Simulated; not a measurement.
Consider Sn (space group I4_1/amd, No. 141; a = 5.8878 Å, c = 3.1845 Å).

All numbers come from r2SCAN (PAW, without spin-orbit coupling), earlier PAW set.

For the base:

- Volume per atom = 27.60 Å³

Now apply this change: hydrostatic tension (pressure −1 GPa).

### Question
Predict the new volume per atom.

### Answer
The volume per atom rises by 0.53 Å³, from 27.60 Å³ to 28.13 Å³.

Load acts through the strain it causes; cell and atoms are relaxed under it. Whether these cells are dynamically stable was not tested.
